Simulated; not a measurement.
Output of an unnamed-code run (abridged):

```
WARN output.stress: scf.convergence.dr2_threshold = 1e-7 eV (the SCF's general default) is looser than the 1.4e-9 eV advised for a printed stress (1e-10 eV for …
WARN output.stress: scf.exx.energy_threshold = 1e-6 eV is looser than the 1.4e-7 eV advised for a stress under a hybrid functional (1e-8 eV for each atom of …
WARN dft: RAYON_NUM_THREADS=1 ignored (pool sized by the plan → 1); use --threads N
Pseudopotentials: kind: paw
Pseudopotential: Zr, paw, valence charge 12
Pseudopotential: N, paw, valence charge 5
Crystal: 14 atoms, lattice volume = 148.969 Å³
Basis set: ecut = 420 eV, 2899 PW (Γ), exchange–correlation on 80×80×80 points (8 copies of the dense FFT grid, shifted against one another)
Bands: 70, of which v1, the nominal top of the filled ones, is band 56 counted from 1 (55 counted from 0)
Symmetry: 24 space group operations
Space group: I-43d (ITA 220), of the structure as read, at distance tolerance 5.3e-5 Å
k-points: 4 of 27 (time reversal used)
PAW frozen core: Zr, regenerated for the run's functional, and the local potential with it
PAW frozen core: N, regenerated for the run's functional, and the local potential with it
Initial density: superposition of atomic densities (chi_scale 0.1, normalization cell, long waves kept (reshape's long-wave potential 0.00 eV rms))
Initial wavefunctions: pseudopotential atomic-orbital guess
Eigensolver: davidson
Functional: x = pbe(κ = 0.804, μ = 0.2195149727645171), c = pbe(β = 0.06672455060314922), warm-up for x = 0.75 pbe(κ = 0.804, μ = 0.2195149727645171) + 0.25 exact, c = pbe(β = 0.06672455060314922)
   [... inner SCF lines left out ...]
SCF 1 stopped early in 6 iterations: F = -28195.697604 eV  dr2 = 6.97e-6
Functional: x = 0.75 pbe(κ = 0.804, μ = 0.2195149727645171) + 0.25 exact, c = pbe(β = 0.06672455060314922)
Exchange kernel: α = 0.2500, full range, Wigner–Seitz truncation, v(0) = 8769.4075 eV·Å³, q-mesh 3×3×3, nearest image of the exchange supercell L = 17.35 Å, …
SCF 2 stopped early in 6 iterations: F = -28208.581473 eV  dr2 = 2.58e-5
hybrid outer 1: dexx = +1.125e-1 eV, tail = 1.43e-4 eV
Exchange kernel: α = 0.2500, full range, Wigner–Seitz truncation, v(0) = 8769.4075 eV·Å³, q-mesh 3×3×3, nearest image of the exchange supercell L = 17.35 Å, …
SCF 3 converged in 5 iterations: F = -28208.580851 eV  dr2 = 1.47e-9
hybrid outer 2: dexx = +5.172e-6 eV, tail = 2.73e-8 eV, Δε = 2.06e-3 eV (about 3.41e-5 eV left of the loop's levels), ΔF = 4.77e-4 eV/Å (tail 1.02e-4)
hybrid SCF converged: 2 outer / 11 inner (+6 warm-up), last move |dexx| = 5.17e-6 eV, tail = 2.73e-8 eV
Stability not checked (fock_operator)
Free energy (F): -28208.580852 eV
Frozen-core exchange: fock
Harris-Foulkes:  -28208.580852 eV  (|F-HF|=2.36e-10)
Internal energy: -28208.580852 eV  (E = F + TS)
E sigma→0 (E₀):  -28208.580852 eV
Fermi energy:    16.996891 eV
--- Per-component energies (eV) ---
  E_band       = -284.028464
  E_kinetic    = 2952.173753
  E_local      = -3471.304383  (includes V_loc(G=0)·N_el)
  E_nonlocal   = 703.794780
  E_hartree    = 1109.364264
  E_xc         = -1100.291414
  E_vxc        = -1333.118734  (∫ρ·V_xc dr)
  E_exx        = -346.075257  (= α·E_x^exact, valence–valence)
  E_paw        = -18790.475144  (= ΣΔE_a)
  E_vpaw       = -662.158095  (= ΣTr[D̂ρ^β])
  E_aug_tail   = 0.006781  (compensation charges beyond the density's cutoff)
  E_ewald      = -9263.310878
  E_core_change = -2.463351  (= ΣΔE_core)
  E_smearing   = -0.000000  (= −TS)
  E_closure    = -0.000001  (closes the sum)
  Σ components = -28208.580852   (vs F -28208.580852, Δ=-3.64e-12)
--- Forces (eV/Å), atoms counted from 1 ---
  atom   1  Zr     0.00000000     0.00000000     0.00000000
  atom   2  Zr     0.00000000     0.00000000    -0.00000000
  atom   3  Zr     0.00000000     0.00000000     0.00000000
  atom   4  Zr     0.00000000     0.00000000     0.00000000
  atom   5  Zr    -0.00000000    -0.00000000    -0.00000000
  atom   6  Zr     0.00000000     0.00000000    -0.00000000
  atom   7  N      0.12950202     0.12950202     0.12950202
  atom   8  N      0.12950202    -0.12950202    -0.12950202
  atom   9  N     -0.12950202    -0.12950202     0.12950202
  atom  10  N     -0.12950202     0.12950202    -0.12950202
  atom  11  N      0.12950202    -0.12950202    -0.12950202
  atom  12  N      0.12950202     0.12950202     0.12950202
  atom  13  N     -0.12950202     0.12950202    -0.12950202
  atom  14  N     -0.12950202    -0.12950202     0.12950202
  max |Σ_I F_I| component: 1.67e-16 eV/Å
--- Stress (GPa, compression-positive) ---
        8.636613       0.000000      -0.000000
       -0.000000       8.636613       0.000000
        0.000000       0.000000       8.636613
  P = ⅓ Tr σ = 8.6366 GPa (86.366 kbar)
  The stress holds the Pulay correction. Without it, at fixed plane waves, as pw.x and ABINIT print it: P = 8.4190 GPa
--- Band table (eV) ---
  k-point 0: bands = ["-36.0152", "-35.8377", "-35.8377", "-35.8377", "-35.7809", "-35.7809", "-13.3137", "-13.3137", "-13.3137", "-13.2134", "-13.2134", "-13.2134", "-13.0543", "-12.5612", "-12.5612", "-12.5612", "-12.4512", "-12.4512", "-12.1946", [...]
  k-point 1: bands = ["-35.9662", "-35.8733", "-35.8436", "-35.8426", "-35.7857", "-35.7804", "-13.3948", "-13.3882", "-13.2042", "-13.1841", "-13.0615", "-12.9344", "-12.8232", "-12.7648", "-12.6315", "-12.5924", "-12.5373", "-12.3553", "-12.3350", [...]
  k-point 2: bands = ["-35.8979", "-35.8979", "-35.8906", "-35.8457", "-35.7802", "-35.7802", "-13.4159", "-13.2317", "-13.1145", "-13.1145", "-13.0499", "-13.0499", "-12.8001", "-12.7285", "-12.7285", "-12.7260", "-12.4156", "-12.4156", "-12.3237", [...]
  k-point 3: bands = ["-35.9238", "-35.8592", "-35.8462", "-35.8462", "-35.8217", "-35.7963", "-13.2820", "-13.2820", "-13.2543", "-13.1296", "-12.9979", "-12.8218", "-12.8218", "-12.7957", "-12.5590", "-12.5590", "-12.5518", "-12.5472", "-12.4122", [...]
```

The structure:

```
CELL_PARAMETERS angstrom
     -3.33948     3.33948     3.33948
      3.33948    -3.33948     3.33948
      3.33948     3.33948    -3.33948
ATOMIC_POSITIONS crystal
  Zr 0.87500 0.12500 0.75000
  Zr 0.62500 0.37500 0.25000
  Zr 0.75000 0.87500 0.12500
  Zr 0.25000 0.62500 0.37500
  Zr 0.12500 0.75000 0.87500
  Zr 0.37500 0.25000 0.62500
  N  0.63032 0.63032 0.63032
  N  0.36968 0.50000 0.00000
  N  0.50000 0.00000 0.86968
  N  0.00000 0.36968 0.50000
  N  0.86968 0.50000 0.00000
  N  0.13032 0.13032 0.13032
  N  0.00000 0.86968 0.50000
  N  0.50000 0.00000 0.36968
```

### Question
What input produced this log?

### Answer
Other spellings and defaults could give the same log, and not every line can be read from it. The input that was run (DFT, PBE0, plane waves, PAW files made with PBE):

Unnamed-code input:
```yaml
crystal:
  lattice:
    - [-3.33948100, 3.33948100, 3.33948100]
    - [3.33948100, -3.33948100, 3.33948100]
    - [3.33948100, 3.33948100, -3.33948100]
  atoms:
    - { symbol: Zr, position_ang: [-0.00000000, 5.00922150, 0.83487025] }
    - { symbol: Zr, position_ang: [0.00000000, 1.66974050, 2.50461075] }
    - { symbol: Zr, position_ang: [0.83487025, 0.00000000, 5.00922150] }
    - { symbol: Zr, position_ang: [2.50461075, -0.00000000, 1.66974050] }
    - { symbol: Zr, position_ang: [5.00922150, 0.83487025, 0.00000000] }
    - { symbol: Zr, position_ang: [1.66974050, 2.50461075, 0.00000000] }
    - { symbol: N, position_ang: [2.10494166, 2.10494166, 2.10494166] }
    - { symbol: N, position_ang: [0.43520116, -0.43520116, 2.90427984] }
    - { symbol: N, position_ang: [1.23453934, 4.57402034, -1.23453934] }
    - { symbol: N, position_ang: [2.90427984, 0.43520116, -0.43520116] }
    - { symbol: N, position_ang: [-1.23453934, 1.23453934, 4.57402034] }
    - { symbol: N, position_ang: [0.43520116, 0.43520116, 0.43520116] }
    - { symbol: N, position_ang: [4.57402034, -1.23453934, 1.23453934] }
    - { symbol: N, position_ang: [-0.43520116, 2.90427984, 0.43520116] }
basis:
  ecutwfc: 420.0
kpoints:
  mp_grid: { grid: [3, 3, 3] }
hamiltonian:
  xc: pbe0
  pseudopotentials: { paw: { folder: ./paw }, kind: paw }
scf:
  occupations: { method: gaussian, width: 0.02 }
output:
  forces: true
  eigenvalues: true
  stress: true
```

The starting cell comes from a database of computed structures (which also holds hypothetical and non-ambient phases and stackings), without a prior relaxation at this level. Its lattice was rescaled by a random factor within 2.5 % of one. With a pressure of about 9 GPa the cell is away from its equilibrium volume at this level. The unnamed code's pressure includes its estimate of the finite-basis (Pulay) stress.

The unnamed code is a quantum-chemistry and plane-wave program.
